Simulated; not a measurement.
Si under load (space group R-3m), r2SCAN with spin-orbit coupling, rigid bands run with an electronic-structure code. Condition of this run: uniaxial stress along [111] of 1 GPa (compression positive) (the target of the relaxation). Band gap 0.72 eV, N_c = 2.97e19 cm⁻³ and N_v = 1.00e19 cm⁻³ at 300 K, conductivity masses of 0.283 mₑ (electrons) and 0.323 mₑ (holes), both from the conductivity averaged over directions (under this load that of holes is strongly anisotropic). Take k_BT = 0.02585 eV.

Question: What built-in voltage has an abrupt junction with N_A = 1e17 and N_D = 1e17 cm⁻³, all dopants ionised?

Answer: V_bi = E_g/e − (k_BT/e) ln(N_c N_v/(N_A N_D)) = 0.72 − 0.02585 × 10.30 = 0.45 V, for the computed gap.

Question: What thermal injection velocity √(2k_BT/πm) limits a ballistic channel?

Answer: 1.01e7 cm/s for electrons and 9.47e6 cm/s for holes, a ratio of √(m_h/m_e) = 1.07, for dilute carriers and the direction-averaged masses. In a real channel the value depends on its direction, most of all for holes.

Question: Find the intrinsic carrier density and the intrinsic Fermi level.

Answer: n_i = √(N_c N_v) exp(−E_g/2k_BT) = 1.72e19 × exp(−13.93) = 1.5e13 cm⁻³. The level lies (k_BT/2) ln(N_v/N_c) = -14 meV from mid-gap (positive towards the conduction band). Each 0.1 eV added to the gap lowers n_i by a factor of 6.9.

Rigid bands with the computed gap; masses take one relaxation time for all states.
